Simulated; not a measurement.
## Fermi-surface data of SnO (P4/nmm)

Data:

```yaml
crystal:
  lattice:
    - [3.77364, 0.00000, 0.00000]
    - [0.00000, 3.77364, 0.00000]
    - [0.00000, 0.00000, 4.56132]
  atoms:
    - { symbol: Sn, position: [0.00000, 0.50000, 0.25288] }
    - { symbol: Sn, position: [0.50000, 0.00000, 0.74712] }
    - { symbol: O, position: [0.50000, 0.50000, 0.00000] }
    - { symbol: O, position: [0.00000, 0.00000, 0.00000] }
```

Method: PBEsol+D3BJ, rigid bands (plane waves, PAW, scalar-relativistic). How the cell was made: cell and atoms relaxed with PBEsol+d3bj.

```yaml
density of states at the Fermi level: 0.478 states/(eV·cell), both spins
bare Sommerfeld coefficient: 0.28 mJ/(mol of atoms·K²)
drude_plasma_energy: 1.60 (x), 1.60 (y), 1.20 (z) eV
root-mean-square Fermi velocity: 3.4e5 m/s
resistivity times τ: 191 (x), 191 (y), 340 (z) ×10⁻²² Ω·m·s
```

A metal at this level (no band gap); rigid bands, thermally averaged at 300 K, both spins. Spin-orbit coupling is left out. τ is one relaxation time for all states.
